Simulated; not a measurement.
CoSi (P2_13), the program with PBEsol, DFPT electron-phonon coupling, linearised Boltzmann equation: phonon-limited resistivity 60.1 μΩ·cm at 300 K, 67.8 μΩ·cm at 400 K.

Question: What temperature coefficient of resistance follows, and how does it compare with 1/T?

Answer: (ρ₄₀₀ − ρ₃₀₀)/(100 K × ρ₃₀₀) = 1.28×10⁻³ K⁻¹, against 1/T = 3.33×10⁻³ K⁻¹ for a resistivity proportional to T. It lies lower, likely because thermal smearing samples bands that change quickly near the Fermi level.

Question: What is the classical skin depth at 10 GHz (nonmagnetic, μ₀ = 1.257×10⁻⁶ H/m)?

Answer: δ = √(ρ/(π f μ₀)) = 3900 nm.

A metal at this level (no band gap). Only scattering by harmonic phonons is included (no impurities, grain boundaries, electron-electron scattering or thermal expansion). Spin-orbit coupling is left out. Few carriers conduct, so the values hang on small band overlaps. Halving the electron mesh (20x20x20) moves the resistivity by up to 8 % at 300 K. Smearing 0.20 eV; phonons on a 3x3x3 q mesh, which this run doesn't test.

Treated as nonmagnetic (a ferromagnetic start lost its moment, other orders weren't tried): CoSi (P2_13).
